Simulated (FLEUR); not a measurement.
## A short convergence ladder for Fe (Im-3m, 1 atom in the cell)

```
Fe
1.0
   -1.43070     1.43070     1.43070
    1.43070    -1.43070     1.43070
    1.43070     1.43070    -1.43070
Fe
1
Direct
  0.00000   0.00000   0.00000
```
Moments meant for the start (each program seeds them in its own way; μB, in the order of the atoms Fe): 2.5.

Base method: FLEUR with PBE, all-electron FLAPW (FLEUR), scalar-relativistic valence.

Base settings: Kmax = 3.6 1/bohr; GmaxXC = 12.6 1/bohr; xcFunctional = pbe; jspins = 2; l_soc = F; mode = hist; fermiSmearingEnergy = 0.00367493 Htr; mesh (inpgen div1-3) = 6 6 6; inpgen gamma flag = true; Gmax = 12.6 1/bohr.

**The density cutoff**

Moved along: GmaxXC.

The mesh stays at the base's, so the ladder's end is converged at best in this setting alone.

Only quantities that move along the ladder and can be compared are tabulated.

```tsv
Gmax	free energy less the last step's (meV/atom)
7.2 1/bohr	-1.13
8 1/bohr	-0.27
8.8 1/bohr	0.26
10.2 1/bohr	-0.06
11.4 1/bohr	0.02
12.5 1/bohr	0.01
12.6 1/bohr	0.01
14.4 1/bohr	0.00
```

Coarsest Gmax that holds the free energy within 1 meV/atom of the last step, with all finer ones: 8 1/bohr; the step before is off by 1.1 meV/atom.

On the base run: the starting cell has typed, rounded lattice constants, without a prior relaxation at this level. Its lattice was rescaled by up to half a per cent. With one magnetic atom in the cell only a parallel order is possible. Values depend on the basis (sphere radii, cutoffs, local orbitals), which need not be converged.
